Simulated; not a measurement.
CdSe under load (space group I-4m2), r2SCAN with spin-orbit coupling, rigid bands. Condition of this run: uniaxial stress zz = 1 GPa (compression positive) (the target of the relaxation). Band gap 0.85 eV, N_c = 7.84e17 cm⁻³ and N_v = 8.42e18 cm⁻³ at 300 K, conductivity masses along z (a = (0.00, 3.13, 2.92) Å; b = (3.13, 0.00, 2.92) Å; c = (3.13, 3.13, 0.00) Å) of 0.0981 mₑ (electrons) and 0.304 mₑ (holes). Take k_BT = 0.02585 eV.

Task: What thermal injection velocity √(2k_BT/πm) limits a ballistic channel along the direction named?

Result: 1.72e7 cm/s for electrons and 9.76e6 cm/s for holes, a ratio of √(m_h/m_e) = 1.76, for dilute carriers.

Task: Find the intrinsic carrier density and the intrinsic Fermi level.

Result: n_i = √(N_c N_v) exp(−E_g/2k_BT) = 2.57e18 × exp(−16.44) = 1.9e11 cm⁻³. The level lies (k_BT/2) ln(N_v/N_c) = 31 meV from mid-gap (positive towards the conduction band). Each 0.1 eV added to the gap lowers n_i by a factor of 6.9.

Rigid bands with the computed gap; masses take one relaxation time for all states.
